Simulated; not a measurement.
Cell and atoms of liquid or glassy (it is in mid-quench) Si₂₄O₄₈La: The frame is taken from the quench, at a set temperature of 2537 K (mean kinetic temperature of the ramp that ends there 2490 K), run with the CHGNet potential and a short-range wall. O atoms were pushed apart under 1.9 Å during the dynamics, to hinder bonds among them. The volume is set by the preparation, not predicted. It is a model cell: composition and starting density were chosen by hand, and all elements were melted together. Formal charges leave 3 electrons over. Levels lie close to the Fermi energy in this frame, and no moments were tried. The stretch lasted under a few ps.

```
CELL_PARAMETERS angstrom
     10.35252     0.00000     0.00000
      0.00000    10.35252     0.00000
      0.00000     0.00000    10.35252
ATOMIC_POSITIONS crystal
  Si 0.68440 0.44443 0.84960
  Si 0.81993 0.04555 0.15336
  Si 0.69545 0.00552 0.41031
  Si 0.29427 0.53160 0.82643
  Si 0.36673 0.82056 0.59155
  Si 0.46661 0.29722 0.72420
  Si 0.39471 0.02013 0.35592
  Si 0.91912 0.68317 0.02605
  Si 0.19513 0.05630 0.21937
  Si 0.49055 0.93515 0.11809
  Si 0.68876 0.23250 0.59210
  Si 0.45746 0.99730 0.81186
  Si 0.88119 0.31800 0.77002
  Si 0.03969 0.27514 0.24029
  Si 0.71101 0.89488 0.64602
  Si 0.02111 0.92784 0.00143
  Si 0.99819 0.42204 0.50703
  Si 0.95260 0.84426 0.75203
  Si 0.61383 0.64160 0.64295
  Si 0.08322 0.41457 0.97865
  Si 0.68783 0.51515 0.13591
  Si 0.11911 0.65772 0.64069
  Si 0.42231 0.64179 0.13216
  Si 0.73118 0.50014 0.42452
  O  0.03053 0.34858 0.36453
  O  0.47043 0.70798 0.64595
  O  0.22327 0.40444 0.93106
  O  0.17639 0.18567 0.25566
  O  0.50875 0.77826 0.18234
  O  0.13091 0.01987 0.06964
  O  0.89050 0.00047 0.02176
  O  0.77545 0.65772 0.09855
  O  0.70877 0.75412 0.71914
  O  0.76843 0.22922 0.73657
  O  0.41599 0.15732 0.79386
  O  0.82307 0.99465 0.31588
  O  0.36696 0.01353 0.18709
  O  0.58000 0.96756 0.72479
  O  0.75411 0.45539 0.27154
  O  0.47019 0.96156 0.96289
  O  0.82665 0.47104 0.77589
  O  0.97013 0.55493 0.98522
  O  0.95962 0.31344 0.90170
  O  0.54198 0.06134 0.34304
  O  0.54231 0.27423 0.59038
  O  0.84786 0.93389 0.69273
  O  0.62464 0.59855 0.48071
  O  0.72604 0.36454 0.49378
  O  0.40333 0.86563 0.44016
  O  0.12952 0.52932 0.54880
  O  0.59015 0.33747 0.81308
  O  0.90614 0.76941 0.88318
  O  0.66865 0.84625 0.49547
  O  0.13533 0.94500 0.32793
  O  0.07093 0.91580 0.84883
  O  0.90293 0.19766 0.19538
  O  0.21557 0.76543 0.59070
  O  0.36741 0.42929 0.72331
  O  0.74195 0.12377 0.49243
  O  0.08345 0.37213 0.13501
  O  0.70729 0.43007 0.01961
  O  0.37335 0.59923 0.93147
  O  0.65684 0.98263 0.12232
  O  0.88776 0.53111 0.47382
  O  0.34814 0.91532 0.70712
  O  0.18482 0.63061 0.79615
  O  0.51766 0.53850 0.18100
  O  0.60092 0.56629 0.78761
  O  0.95958 0.30782 0.62335
  O  0.97280 0.70539 0.65302
  O  0.30945 0.62425 0.23542
  O  0.03100 0.79013 0.09404
  La 0.16420 0.73885 0.31692
```

Computed with PBE, scalar-relativistic without spin-orbit coupling (plane waves to 420 eV, PAW). Sampling: the zone centre alone; Fermi-Dirac width 0.1 eV; no spin polarisation, though the count of electrons is odd. One k-point is coarse where levels lie close to the Fermi energy, as here: forces can move by some tenths of an eV/Å on a denser mesh.

### Question
What static pressure (without the ions' kinetic part) does the frame have on this sampling and cutoff?

### Answer
0.10 GPa

### Question
Which atoms bear the largest forces, and how large is the r.m.s. force component?

### Answer
Si9 (14.06 eV/Å along [0.03, -0.98, -0.19]), O28 (12.13 eV/Å along [-0.23, 0.95, 0.21]), O42 (8.53 eV/Å along [0.59, -0.80, -0.10]), O25 (7.69 eV/Å along [-0.08, 0.42, 0.91]), O67 (7.00 eV/Å along [0.87, -0.47, -0.12]), Si20 (6.93 eV/Å along [-0.95, -0.05, 0.30]), Si13 (6.71 eV/Å along [0.77, 0.57, -0.29]), O61 (6.58 eV/Å along [-0.04, -0.39, -0.92]). The r.m.s. component is 2.65 eV/Å.
